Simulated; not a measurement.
Data:

End structure of a constructed model of the (0001) surface of hcp Ru, a layer of Mg in place of the second plane (bottom of the slab: a bare face, its two planes held):

```yaml
crystal:
  lattice:
    - [2.72140, 0.00000, 0.00000]
    - [-1.36070, 2.35680, 0.00000]
    - [0.00000, 0.00000, 27.00000]
  atoms:
    - { symbol: Ru, position: [0.66667, 0.33333, 0.30236] }
    - { symbol: Ru, position: [0.33333, 0.66667, 0.38186] }
    - { symbol: Ru, position: [0.66667, 0.33333, 0.46070] }
    - { symbol: Ru, position: [0.33333, 0.66667, 0.53877] }
    - { symbol: Mg, position: [0.66667, 0.33333, 0.62570] }
    - { symbol: Ru, position: [0.33333, 0.66667, 0.70879] }
```

Set-up: 6 atoms, 10.7 Å thick at the start with caps and adatoms (thin: gaps and levels are the slab's own); mesh 16x16x1; 0.1 eV smearing; dipole correction on; 2 atoms held, the rest relaxed; symmetry of the start imposed; no spin, no spin-orbit, no U. In PBE it lies 0.10 eV a 1x1 cell over the lowest computed structure of the same composition (a layer of Mg in place of the third plane).

### Question
Predict the work function of the top face from PBE run with an electronic-structure code.

### Answer
5.34 eV
